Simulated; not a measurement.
**rock-salt TiN (1 1 1) on ferroelectric LiNbO3 (0 0 1) (film strained to the substrate, started from cuts of the bulks and a machine-learned relaxation; slabs Li6Nb6O18 and N12Ti12, both on their formulas)**

A periodic stack without vacuum, rock-salt TiN (1 1 1) on ferroelectric LiNbO3 (0 0 1) (film strained to the substrate, started from cuts of the bulks and a machine-learned relaxation; slabs Li6Nb6O18 and N12Ti12, both on their formulas): substrate slab Li6Nb6O18, film N12Ti12, surface cells [[-1, -1], [0, -1]] and [[1, -2], [2, -1]], film strained by -0.2 and -0.2 %, outermost planes Li/Nb and N/Ti as cut, which need not be the usual terminations. In the relaxed stack the two Li planes nearest the film's Ti face have moved through their oxygen planes, so oxygen faces Ti there and the Li displacements no longer all point the same way, unlike in bulk ferroelectric LiNbO3.

The start was prepared with a machine-learned potential, and the result is one local minimum, with the in-plane cell held and forces under 0.04 eV/Å; the film can end far from its bulk form.

Level of theory: PBE (plane waves to 420 eV, PAW). Spin–orbit coupling is left out; the runs are not spin-polarised; PBE gaps are too small against experiment. Its k-point mesh 6×6×1, Fermi–Dirac width 0.05 eV.

* **interface area**: 23.3 Å²
* **period**: 24.52 Å
* **heights between the nearest atoms of the two slabs at the two interfaces**: 1.94 and 1.31 Å
* **O–Ti contacts across the interfaces within 1.22 times the sum of covalent radii**: 9, mean 2.18 Å
* **Nb–Ti contacts across the interfaces within 1.22 times the sum of covalent radii**: 6, mean 3.34 Å
* **Li–Ti contacts across the interfaces within 1.22 times the sum of covalent radii**: 3, mean 2.94 Å
* **N–Nb contacts across the interfaces within 1.22 times the sum of covalent radii**: 1, mean 1.94 Å

```yaml
crystal:
  lattice:
    - [5.19054, -0.00006, 0.02272]
    - [2.59504, 4.49428, 0.10713]
    - [-0.96866, 0.93260, 24.54153]
  atoms:
    - { symbol: Li, position: [0.00281, 0.00927, 0.14893] }
    - { symbol: Li, position: [0.31175, 0.36700, 0.07513] }
    - { symbol: Nb, position: [0.64888, 0.69644, 0.08639] }
    - { symbol: Nb, position: [0.34832, 0.33078, 0.18504] }
    - { symbol: O, position: [0.95228, 0.40138, 0.03213] }
    - { symbol: O, position: [0.31802, 0.70608, 0.03234] }
    - { symbol: O, position: [0.99702, 0.63297, 0.13240] }
    - { symbol: O, position: [0.62255, 0.03579, 0.03215] }
    - { symbol: O, position: [0.61595, 0.39674, 0.13235] }
    - { symbol: O, position: [0.37944, 0.01427, 0.13238] }
    - { symbol: Li, position: [0.39095, 0.28810, 0.31466] }
    - { symbol: Li, position: [0.69209, 0.65391, 0.21594] }
    - { symbol: Nb, position: [0.04575, 0.96690, 0.27822] }
    - { symbol: Nb, position: [0.74321, 0.60291, 0.37129] }
    - { symbol: O, position: [0.31737, 0.65057, 0.22969] }
    - { symbol: O, position: [0.69765, 0.02764, 0.22962] }
    - { symbol: O, position: [0.39044, 0.90781, 0.32808] }
    - { symbol: O, position: [0.07476, 0.27025, 0.22977] }
    - { symbol: O, position: [0.01933, 0.66471, 0.32799] }
    - { symbol: O, position: [0.77607, 0.27895, 0.32804] }
    - { symbol: Li, position: [0.78350, 0.56233, 0.49515] }
    - { symbol: Li, position: [0.08596, 0.92704, 0.39940] }
    - { symbol: Nb, position: [0.44087, 0.23886, 0.46530] }
    - { symbol: Nb, position: [0.13537, 0.87742, 0.55128] }
    - { symbol: O, position: [0.71775, 0.91659, 0.42410] }
    - { symbol: O, position: [0.09118, 0.29782, 0.42408] }
    - { symbol: O, position: [0.78305, 0.19836, 0.51961] }
    - { symbol: O, position: [0.47250, 0.54299, 0.42416] }
    - { symbol: O, position: [0.43501, 0.91918, 0.51950] }
    - { symbol: O, position: [0.15586, 0.54674, 0.51949] }
    - { symbol: N, position: [0.83466, 0.50934, 0.63652] }
    - { symbol: N, position: [0.16492, 0.84588, 0.63034] }
    - { symbol: N, position: [0.50130, 0.17680, 0.63721] }
    - { symbol: N, position: [0.52916, 0.81335, 0.72791] }
    - { symbol: N, position: [0.86561, 0.14541, 0.72868] }
    - { symbol: N, position: [0.19729, 0.48173, 0.72850] }
    - { symbol: N, position: [0.23192, 0.11162, 0.82870] }
    - { symbol: N, position: [0.56191, 0.45046, 0.82872] }
    - { symbol: N, position: [0.89717, 0.78031, 0.82868] }
    - { symbol: N, position: [0.92888, 0.41686, 0.92803] }
    - { symbol: N, position: [0.26457, 0.74742, 0.92845] }
    - { symbol: N, position: [0.59512, 0.08120, 0.92803] }
    - { symbol: Ti, position: [0.18118, 0.17617, 0.67361] }
    - { symbol: Ti, position: [0.52522, 0.48732, 0.67327] }
    - { symbol: Ti, position: [0.83403, 0.83132, 0.67353] }
    - { symbol: Ti, position: [0.87854, 0.46571, 0.77866] }
    - { symbol: Ti, position: [0.21575, 0.79662, 0.77674] }
    - { symbol: Ti, position: [0.54672, 0.12914, 0.77871] }
    - { symbol: Ti, position: [0.57930, 0.76384, 0.88038] }
    - { symbol: Ti, position: [0.91383, 0.09752, 0.87669] }
    - { symbol: Ti, position: [0.24667, 0.43273, 0.87775] }
    - { symbol: Ti, position: [0.27015, 0.06960, 0.97852] }
    - { symbol: Ti, position: [0.61806, 0.38923, 0.97852] }
    - { symbol: Ti, position: [0.95068, 0.73719, 0.97847] }
```
